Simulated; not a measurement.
An input for a four-layer Cu(111) slab alone, frozen as in its stack with hBN (in plane, the copper is compressed against its bulk lattice to fit the hBN):

Input:
```yaml
crystal:
  lattice:
    - [2.508819013, 0.0, 0.0]
    - [-1.254409507, 2.172700999, 0.0]
    - [0.0, 0.0, 27.283]
  atoms:
    - { symbol: Cu, position: [0.0, 0.0, 0.455538646] }
    - { symbol: Cu, position: [0.333333333, 0.666666667, 0.533533057] }
    - { symbol: Cu, position: [0.666666667, 0.333333333, 0.611038003] }
    - { symbol: Cu, position: [0.0, 0.0, 0.689035802] }
  symmetry: { detect: true }
basis:
  ecutwfc: 420
  ecutrho_ratio: 4
  xc_grid: 2
kpoints:
  mp_grid: { grid: [21, 21, 1] }
hamiltonian:
  xc: pbe
  dispersion: none
  pseudopotentials: { kind: paw }
scf:
  n_extra_bands: 18
  occupations: { method: fermi_dirac, width: 0.05 }
output:
  forces: true
  eigenvalues: true
efield:
  axis: 3
  dipole_correction: true
```

Level of theory: PBE (plane waves to 420 eV, PAW). Spin–orbit coupling is left out. Its k-point mesh 21×21×1, Fermi–Dirac width 0.05 eV. A dipole correction is on.

What does the end of the output print (band table and long remarks left out, numbers rounded to eight decimals)?


```
SCF converged after 9 iterations
Free energy (F): -26499.767677 eV
Harris-Foulkes:  -26499.767677 eV  (|F-HF|=3.20e-8)
Internal energy: -26499.758416 eV  (E = F + TS)
E sigma→0 (E₀):  -26499.763046 eV
Entropy (-TS):   -0.009261 eV (-2.315 meV/atom)
Fermi energy:    2.036656 eV
Dipole field:    D = -0.000002 V/Å  (p = -0.000001 e·Å, saw-weighted, corrected)
Work function:   Φ+ = 4.8924 eV   Φ− = 4.8924 eV
Levels:          The Fermi level and band energies are counted from a zero that moves with the ramp; work functions are not
--- Per-component energies (eV) ---
  E_band       = -2552.109157
  E_kinetic    = 1199.558581
  E_local      = -227611.141700  (includes V_loc(G=0)·N_el)
  E_nonlocal   = 1561.976101
  E_hartree    = 112284.870448
  E_xc         = -356.760724
  E_vxc        = -460.224830  (∫ρ·V_xc dr)
  E_paw        = -6654.049433  (= ΣΔE_a)
  E_vpaw       = -1812.069554  (= ΣTr[D̂ρ^β])
  E_aug_tail   = 0.001052  (compensation charges beyond the density's cutoff)
  E_efield     = 0.000000  (sawtooth field / dipole correction)
  E_vefield    = 0.000000  (∫n·V_field dr)
  E_ewald      = 93075.787259
  E_smearing   = -0.009261  (= −TS)
  E_closure    = 0.000000  (closes the sum)
  Σ components = -26499.767677   (vs F -26499.767677, Δ=0.00e0)
--- Forces (eV/Å), atoms counted from 1 ---
  atom   1  Cu    0.00000000    0.00000000    -0.00049130
  atom   2  Cu     0.00000000     0.00000000     0.00027824
  atom   3  Cu     0.00000000    0.00000000     0.00002732
  atom   4  Cu     0.00000000     0.00000000     0.00019680
  max |Σ_I F_I| component: 1.11e-5 eV/Å
```

Cost: about 26 core-seconds (a rough figure).
